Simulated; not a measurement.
Start from Lu in the hcp (Mg type) structure (space group P6_3/mmc, No. 194; a = 3.507 Å, c = 5.462 Å).

(Cell as relaxed with PBE.)

Levels (PAW, earlier PAW set): PBE (420 eV, spin-orbit coupling left out); r2SCAN (500 eV, no spin-orbit coupling).

Each level relaxes its own structure.

| base | PBE | r2SCAN |
|---|---|---|
| volume per atom | 29.09 Å³ | 28.99 Å³ |
| lattice parameter a | 3.507 Å | 3.504 Å |
| band gap | zero | zero |

Modification: cell and atoms relaxed at a pressure of 3 GPa.

```
quantity                 PBE  r2SCAN
-------------------  -------  ------
lattice parameter a  3.442 Å     ___
c/a ratio              1.555     ___
band gap                zero     ___
```

Task: Predict the r2SCAN column.

Result: 
- lattice parameter a, r2SCAN: 3.441 Å
- c/a ratio, r2SCAN: 1.550
- band gap, r2SCAN: zero

PBE's c/a ratio lies 0.005 above r2SCAN's; the two agree on the band gap. Neither level is exact; r2SCAN is the comparison here, not a measurement.

Load acts through the strain it causes; cell and atoms are relaxed under it. Stability against distortions was not tested.
